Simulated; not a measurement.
We consider polar-o ZrO2 (model structure), described by PBEsol (PAW).

Settings: plane-wave cutoff 500 eV, 6×6×6 k mesh, gaussian smearing 0.02 eV, scalar-relativistic PAW data made under PBE.

Cell (relaxed at this level):

```cif
data_O8Zr4
_chemical_formula_sum 'Zr4 O8'
_space_group_name_H-M_alt 'Pca21'
_space_group_IT_number 29
_space_group_name_Hall 'P 2c -2ac'
_cell_length_a 5.25654
_cell_length_b 5.05000
_cell_length_c 5.07043
_cell_angle_alpha 90.000
_cell_angle_beta 90.000
_cell_angle_gamma 90.000
loop_
_space_group_symop_operation_xyz
  'x, y, z'
  '-x, -y, z+1/2'
  '-x+1/2, y, z+1/2'
  'x+1/2, -y, z'
loop_
_atom_site_label
_atom_site_type_symbol
_atom_site_symmetry_multiplicity
_atom_site_Wyckoff_symbol
_atom_site_fract_x
_atom_site_fract_y
_atom_site_fract_z
_atom_site_occupancy
Zr1 Zr 4 a 0.03129 0.26725 0.24731 1
O1 O 4 a 0.36738 0.07008 0.10873 1
O2 O 4 a 0.23205 0.53817 0.99995 1
```

Question: Predict the band gap.

Answer: 
- band gap = 3.86 eV (on the SCF k mesh)

Spin–orbit coupling is not included.

Computed values are for the static lattice.

The result took about 5 core-minutes (a rough figure).

A model structure was made by putting elements into a prototype or built by hand; here it ended with the formula and space group of a phase in our tables.
